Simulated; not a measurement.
Start from HgSe in the zinc blende structure (space group F-43m, No. 216).

```yaml
crystal:
  lattice:
    - [0.00000, 3.12999, 3.12999]
    - [3.12999, 0.00000, 3.12999]
    - [3.12999, 3.12999, 0.00000]
  atoms:
    - { symbol: Hg, position: [0.00000, 0.00000, 0.00000] }
    - { symbol: Se, position: [0.75000, 0.75000, 0.75000] }
```

Calculations: PBE (PAW; 420 eV plane waves; no spin-orbit coupling).

Before the change:

The pressure is 0.0 GPa and the band gap comes out as zero.

Now apply this change: an isotropic linear strain of −2.00 %, atoms relaxed at fixed cell.

Task: What happens to the energy relative to the base?

Result: The energy increases by 16 meV/atom.

Task: How does this affect the pressure?

Result: The pressure goes from zero to 3.0 GPa.

Task: Predict the new band gap.

Result: The band gap is still zero.

Spin-orbit coupling, missing from the scalar runs, can matter with Hg. Whether these cells are dynamically stable was not tested. The final runs are not spin-polarised. The zero gap is a property of the material: zinc blende HgSe is a semimetal with an inverted band order, whose highest filled and lowest empty bands touch at Γ by symmetry.
